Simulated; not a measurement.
Strongest site found for C on several surfaces, against an atom of graphite.

Computed with PBE (plane waves to 420 eV, PAW).

Counted are starts at which the adsorbate stayed whole and on top. Thin slabs; no dispersion, zero-point or thermal terms; negative values mean that C is more stable on the surface than in graphite, and a positive value can still mean binding of a free C atom. Only Co and Ni were given starting moments, so for C on H-covered silicon carbide a magnetic state may lie lower. There C started straight above an H atom and symmetry kept it on that axis, so a site off the axis may lie lower too.

```json
[
 {"surface, area an adsorbate": "hcp Co, ferromagnetic (0001), 22 Å²", "bonded to": "3 Co", "E_ads (eV)": "0.95", "shortest bond to the host (Å)": "1.77"},
 {"surface, area an adsorbate": "bcc Ta (110), 31 Å²", "bonded to": "5 Ta", "E_ads (eV)": "-0.67", "shortest bond to the host (Å)": "2.00"},
 {"surface, area an adsorbate": "fcc Al (111), 14 Å²", "bonded to": "3 Al", "E_ads (eV)": "2.23", "shortest bond to the host (Å)": "1.87"},
 {"surface, area an adsorbate": "4H silicon carbide (0001) (H on every top atom), 33 Å²", "bonded to": "H", "E_ads (eV)": "6.92", "shortest bond to the host (Å)": "?"},
 {"surface, area an adsorbate": "hexagonal WC (0001) (W on top), 30 Å²", "bonded to": "3 W", "E_ads (eV)": "?", "shortest bond to the host (Å)": "2.03"},
 {"surface, area an adsorbate": "hcp Co, ferromagnetic (0001), 5 Å²", "bonded to": "3 Co", "E_ads (eV)": "?", "shortest bond to the host (Å)": "1.77"},
 {"surface, area an adsorbate": "fcc Al (111), 7 Å²", "bonded to": "3 Al", "E_ads (eV)": "3.37", "shortest bond to the host (Å)": "?"},
 {"surface, area an adsorbate": "fcc Ni, ferromagnetic (111), 11 Å²", "bonded to": "3 Ni", "E_ads (eV)": "1.69", "shortest bond to the host (Å)": "1.74"},
 {"surface, area an adsorbate": "fcc Cu (111), 11 Å²", "bonded to": "3 Cu", "E_ads (eV)": "3.56", "shortest bond to the host (Å)": "1.85"}
]
```

Problem. What belongs in the gaps?

Solution. 
- 4H silicon carbide (0001) (H on every top atom), 33 Å², shortest bond to the host (Å): 1.27
- hexagonal WC (0001) (W on top), 30 Å², E_ads (eV): 0.28
- hcp Co, ferromagnetic (0001), 5 Å², E_ads (eV): 2.33
- fcc Al (111), 7 Å², shortest bond to the host (Å): 1.93
